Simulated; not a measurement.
```yaml
crystal:
  lattice:
    - [6.69929, -0.00001, -0.03360]
    - [-3.34964, 5.80182, 0.01640]
    - [-1.81795, 1.93235, 28.03852]
  atoms:
    - { symbol: Si, position: [0.02223, 0.89932, 0.08223] }
    - { symbol: Si, position: [0.69076, 0.23261, 0.07788] }
    - { symbol: Si, position: [0.35469, 0.56310, 0.08214] }
    - { symbol: Si, position: [0.02514, 0.58339, 0.05299] }
    - { symbol: Si, position: [0.68172, 0.89863, 0.05253] }
    - { symbol: Si, position: [0.35061, 0.24099, 0.05282] }
    - { symbol: Si, position: [0.03655, 0.19371, 0.19424] }
    - { symbol: Si, position: [0.70458, 0.52562, 0.19301] }
    - { symbol: Si, position: [0.37354, 0.86357, 0.19312] }
    - { symbol: Si, position: [0.03444, 0.87157, 0.16640] }
    - { symbol: Si, position: [0.70350, 0.20391, 0.16355] }
    - { symbol: Si, position: [0.36628, 0.53529, 0.16639] }
    - { symbol: Si, position: [0.05376, 0.49173, 0.30560] }
    - { symbol: Si, position: [0.71731, 0.82117, 0.30628] }
    - { symbol: Si, position: [0.38562, 0.15815, 0.30639] }
    - { symbol: Si, position: [0.04720, 0.16521, 0.27855] }
    - { symbol: Si, position: [0.71529, 0.49842, 0.27766] }
    - { symbol: Si, position: [0.38349, 0.83534, 0.27779] }
    - { symbol: Si, position: [0.06641, 0.78522, 0.41790] }
    - { symbol: Si, position: [0.73504, 0.12157, 0.41745] }
    - { symbol: Si, position: [0.39718, 0.45188, 0.42056] }
    - { symbol: Si, position: [0.06470, 0.46337, 0.38988] }
    - { symbol: Si, position: [0.72727, 0.79261, 0.39097] }
    - { symbol: Si, position: [0.39617, 0.13067, 0.39102] }
    - { symbol: Si, position: [0.07650, 0.07288, 0.53153] }
    - { symbol: Si, position: [0.75028, 0.41502, 0.53141] }
    - { symbol: Si, position: [0.41845, 0.75809, 0.53099] }
    - { symbol: Si, position: [0.07778, 0.75684, 0.50208] }
    - { symbol: Si, position: [0.74689, 0.09346, 0.50167] }
    - { symbol: Si, position: [0.41024, 0.42361, 0.50625] }
    - { symbol: Sn, position: [0.60001, 0.84035, 0.74086] }
    - { symbol: Sn, position: [0.11110, 0.86032, 0.73462] }
    - { symbol: Sn, position: [0.52071, 0.35020, 0.73704] }
    - { symbol: Sn, position: [0.96871, 0.34903, 0.74356] }
    - { symbol: Sn, position: [0.18385, 0.38092, 0.65464] }
    - { symbol: Sn, position: [0.72733, 0.37807, 0.62704] }
    - { symbol: Sn, position: [0.50223, 0.85709, 0.62337] }
    - { symbol: Sn, position: [0.98433, 0.90966, 0.62371] }
    - { symbol: Sn, position: [0.63977, 0.79757, 0.96025] }
    - { symbol: Sn, position: [0.06879, 0.74317, 0.96059] }
    - { symbol: Sn, position: [0.36996, 0.26765, 0.95730] }
    - { symbol: Sn, position: [0.92784, 0.28870, 0.92969] }
    - { symbol: Sn, position: [0.13785, 0.31683, 0.84029] }
    - { symbol: Sn, position: [0.58592, 0.31533, 0.84813] }
    - { symbol: Sn, position: [0.50246, 0.82370, 0.84915] }
    - { symbol: Sn, position: [0.99727, 0.80732, 0.84308] }
```

The first 30 atoms are the substrate (Si), the rest the film (Sn).

Method: PBE (plane waves to 420 eV, PAW). Spin–orbit coupling is left out; the runs are not spin-polarised. Its k-point mesh 5×5×1, Fermi–Dirac width 0.05 eV.

Q: Describe the bonding at the interfaces and give the barriers.

A: A periodic stack without vacuum, beta tin (1 0 0) on silicon (1 1 1) (film strained to the substrate, started from cuts of the bulks and a machine-learned relaxation): substrate slab Si30, film Sn16, surface cells [[1, -2], [1, 1]] and [[0, -2], [1, 1]], film strained by -2.2 and +3.8 %, outermost planes Si/Si and Sn/Sn as cut, which need not be the usual terminations.
| Quantity | Value |
|---|---|
| interface area | 38.9 Å² |
| period | 28.03 Å |
| heights between the nearest atoms of the two slabs at the two interfaces | 2.57 and 2.58 Å |
| Si–Sn contacts across the interfaces within 1.22 times the sum of covalent radii | 6, mean 2.70 Å |
| hole barrier (PBE) | 0.04 eV |
| electron barrier (PBE) | 0.57 eV |
